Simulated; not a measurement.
BeSe, response to strain

Base system: BeSe in the zinc blende structure (space group F-43m, No. 216; a = 5.1289 Å). Axes: x, y, z lie along the cube axes.

Strains are applied to the cell and any free atomic positions relax; under biaxial strain the out-of-plane vector relaxes too.

Levels (PAW): PBEsol (420 eV, spin-orbit coupling left out); r2SCAN (500 eV, no spin-orbit coupling); HSE06 (420 eV, scalar-relativistic without spin-orbit coupling).

Band gaps by level, all at the geometries relaxed with PBEsol:

```csv
case,PBEsol,r2SCAN,HSE06
base,2.47 eV,3.08 eV,3.45 eV
"biaxial strain −1.41 %, plane normal [001], relaxed out of plane",2.32 eV,2.93 eV,3.29 eV
"biaxial strain −0.65 %, plane normal [001], relaxed out of plane",2.40 eV,3.02 eV,3.38 eV
isotropic strain −1.23 %,2.38 eV,3.00 eV,3.36 eV
isotropic strain +1.28 %,2.55 eV,3.16 eV,3.53 eV
uniaxial strain ε_xx = +1.34 %,2.44 eV,3.06 eV,3.42 eV
```

Single points use the geometry relaxed with PBEsol. HSE06 was sampled on its mesh, a few special points and the semilocal edge points, so its gap is an upper bound. Stability against distortions was not tested.
